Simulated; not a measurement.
Input and output of a relaxation of the atoms for NiSb (P3m1, 4 atoms in the cell).

Method of the run: PBE (plane waves, PAW).

The change in words: one atom moved by 0.15 angstrom; relax: default → atoms; relax.f_tol: default → 0.02 eV/Å. Reference geometry:
```yaml
crystal:
  lattice:
    - [1.95911, -3.39327, 0.00000]
    - [1.95911, 3.39327, 0.00000]
    - [0.00000, 0.00000, 5.11461]
  atoms:
    - { symbol: Ni, position: [0.00000, 0.00000, 0.50000] }
    - { symbol: Ni, position: [0.00000, 0.00000, 0.00000] }
    - { symbol: Sb, position: [0.33333, 0.66667, 0.25000] }
    - { symbol: Sb, position: [0.66667, 0.33333, 0.75000] }
```

Reference input (self-consistent single point, DFT, PBE, plane waves, default PAW files): basis.ecutwfc = 30.9 Ry; kpoints.mp_grid.grid = 10 10 7; hamiltonian.xc = pbe; hamiltonian.pseudopotentials = {kind: paw} (the program's default PAW files); scf.occupations.method = gaussian; scf.occupations.width = 0.0073 Ry. This run's input differs from it in these lines:

Input:
```diff
@@ -7,6 +7,6 @@
   atoms:
-    - { symbol: Ni, position: [0.00000000, 0.00000000, 0.50000000] }
+    - { symbol: Ni, position: [0.00000000, 0.00000000, 0.52932800] }
     - { symbol: Ni, position: [0.00000000, 0.00000000, 0.00000000] }
-    - { symbol: Sb, position: [0.33333333, 0.66666667, 0.25000000] }
-    - { symbol: Sb, position: [0.66666667, 0.33333333, 0.75000000] }
+    - { symbol: Sb, position: [0.33333300, 0.66666700, 0.25000000] }
+    - { symbol: Sb, position: [0.66666700, 0.33333300, 0.75000000] }
 basis:
@@ -20,2 +20,4 @@
   occupations: { method: gaussian, width: 0.0073 Ry }
+relax:
+  f_tol: 0.02
 output:
```

Output (repeated stretches shortened):

```
   [... SCF lines of the steps left out ...]
relax step   1: F+E_penalty+E_count = -24649.31167956 eV  Δ(F+E_penalty+E_count) = +0.000e0 eV  max|allowed force component| = 1.470e0 eV/Å  Δτ_max = 0.0000 Å  (6 SCF iters, dr2 threshold 1.00e-5 eV, accepted)
relax step   2: F+E_penalty+E_count = -24649.39813338 eV  Δ(F+E_penalty+E_count) = -8.645e-2 eV  max|allowed force component| = 6.496e-1 eV/Å  Δτ_max = 0.0625 Å  (6 SCF iters, dr2 threshold 1.00e-4 eV, accepted)
relax step   3: F+E_penalty+E_count = -24649.42041611 eV  Δ(F+E_penalty+E_count) = -2.228e-2 eV  max|allowed force component| = 3.421e-3 eV/Å  Δτ_max = 0.0498 Å  (6 SCF iters, dr2 threshold 2.64e-5 eV, accepted)
relax step   4: F+E_penalty+E_count = -24649.42041854 eV  Δ(F+E_penalty+E_count) = -2.424e-6 eV  max|allowed force component| = 3.156e-3 eV/Å  Δτ_max = 0.0000 Å  (6 SCF iters, accepted)
the relaxation is at rest under the 6 symmetry operations that the run kept from its start: a minimum is not shown …
Free energy (F): -24649.420419 eV
Internal energy: -24649.408448 eV  (E = F + TS)
E sigma→0 (E₀):  -24649.414433 eV
Entropy (-TS):   -0.011970 eV (-2.993 meV/atom)
Fermi energy:    15.422265 eV
--- Forces (eV/Å), atoms counted from 1 ---
  atom   1  Ni    -0.00000000     0.00000000    -0.00283498
  atom   2  Ni     0.00000000     0.00000000     0.00085465
  atom   3  Sb     0.00000000    -0.00000000    -0.00117862
  atom   4  Sb    -0.00000000     0.00000000     0.00315560
--- Stress (GPa, compression-positive) ---
        4.853497      -0.000000      -0.000000
   [... lines left out ...]
  atoms:
    - { symbol: Ni, position: [-3.672900406452074e-18, -3.672900406452076e-18, 0.5073795066271398] }
    - { symbol: Ni, position: [1.2269294697038854e-18, 1.2269294697038858e-18, 0.007331876815243016] }
    - { symbol: Sb, position: [0.33333333333333337, 0.6666666666666666, 0.25735095767430477] }
    - { symbol: Sb, position: [0.6666666666666666, 0.33333333333333337, 0.7572656588833124] }
```

The run converged.  The full log also holds: “iter 5 did not close the SCF: its close was put off for the readings that it lacked (scf_convergence_deferred on its scf_iter line)”. The full log also holds: “iter 4 did not close the SCF: its close was put off for the readings that it lacked (scf_convergence_deferred on its scf_iter line)”.

Summary of the result:
- Free energy E − TS (on the zero of these files): -24649.4204 eV
- Fermi level (on the code's own zero): 15.42 eV
- Pressure: 4.68 GPa
- Largest force (vector length): 0.003 eV/Å
- Relaxation steps: 4

The starting cell has typed, rounded lattice constants, without a prior relaxation at this level. Its lattice was rescaled by up to half a per cent. For this run, on top of that: one atom moved by 0.15 angstrom. Spin polarisation is off. The relaxation keeps the symmetry of its start, so its end need not be a minimum. The program's pressure includes its estimate of the finite-basis (Pulay) stress.

Cost on one core of a shared machine: roughly 50 s.
